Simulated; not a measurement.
Consider ZnS in the zinc blende structure (space group F-43m, No. 216; a = 5.443 Å). Axes: x, y, z lie along the cube axes.

It is then changed as follows: a free-standing slab of 1 layer (2 atoms, 2 a layer) is cut normal to [110], with 15 Å of vacuum and the in-plane cell held at bulk.

Method: PBE (plane waves to 420 eV, PAW, spin-orbit coupling left out), earlier PAW set.

Task: Give the band edges at the high-symmetry points of the new zone, measured from its valence-band maximum.

Result: 
| point | valence edge (eV) | conduction edge (eV) |
|---|---|---|
| Γ | -1.05 | 2.35 |
| X | -0.02 | 3.03 |
| Z | -1.00 | 3.22 |
| U | 0.00 | 2.46 |

The gap is 2.35 eV, indirect, U → Γ.

Whether these cells are dynamically stable was not tested. Labels are those of the standard path for the cell's own space group.

The program is a code for electronic structure.
